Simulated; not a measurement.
Given:

```
GaP
1.0
    0.00000     2.75322     2.75322
    2.76093     0.00000     2.75322
    2.76093     2.75322     0.00000
P Ga
1 1
Direct
  0.75000   0.75000   0.75000
  0.00000   0.00000   0.00000
```

No spin polarisation.

The values are results of PBE (PAW; 420 eV plane waves; no spin-orbit coupling), earlier PAW set, not measurements. Settings: 10×10×10 k-points, 0.05 eV Fermi–Dirac smearing.

Problem. Predict the band gap, gap character and valence-band top at Γ.

Solution. 
- Band gap: 1.55 eV
- Gap character: direct at Γ
- Valence-band top at Γ (three highest levels, from the VBM): 0.00, 0.00, -0.02 eV

The cells carry an imposed strain or load. No phonon test of stability was made. The cell was made from GaP in the zinc blende structure (space group F-43m, No. 216) by this change: uniaxial strain ε_xx = +0.28 %.
